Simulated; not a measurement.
Thermal properties of zinc blende AlAs at 300 K from quasi-harmonic lattice dynamics (plane waves, PAW), with LDA at several pressures and with two sets of meshes. The first row is the reference, at zero pressure. Dynamical quadrupoles are not included in the interpolation of the phonons between the solved wave vectors.

```json
[
 {"run": "LDA", "q mesh / k mesh": "5×5×5 / 10×10×10", "V (Å³/atom)": "22.43", "α_L (10⁻⁶/K)": "4.1", "bulk modulus B_T (GPa)": "72.7", "γ": "0.55", "C_P (J/mol/K)": "44.1"},
 {"run": "LDA, coarser phonon mesh (3×3×3)", "q mesh / k mesh": "3×3×3 / 9×9×9", "V (Å³/atom)": "22.42", "α_L (10⁻⁶/K)": "3.8", "bulk modulus B_T (GPa)": "72.6", "γ": "0.50", "C_P (J/mol/K)": "44.1"},
 {"run": "LDA, pressure 15 GPa", "q mesh / k mesh": "5×5×5 / 10×10×10", "V (Å³/atom)": "19.26", "α_L (10⁻⁶/K)": "?", "bulk modulus B_T (GPa)": "?", "γ": "-0.48", "C_P (J/mol/K)": "42.0"},
 {"run": "LDA, pressure 5 GPa", "q mesh / k mesh": "5×5×5 / 10×10×10", "V (Å³/atom)": "21.11", "α_L (10⁻⁶/K)": "1.9", "bulk modulus B_T (GPa)": "92.7", "γ": "0.31", "C_P (J/mol/K)": "43.3"}
]
```

### Question
What belongs in the gaps?

### Answer

- LDA, pressure 15 GPa, α_L (10⁻⁶/K): -2.3
- LDA, pressure 15 GPa, bulk modulus B_T (GPa): 125

Whether this phase is the stable one at each condition was not tested.

The PAW data sets were generated under PBE and serve the other functionals too.

The program is a code for electronic structure.
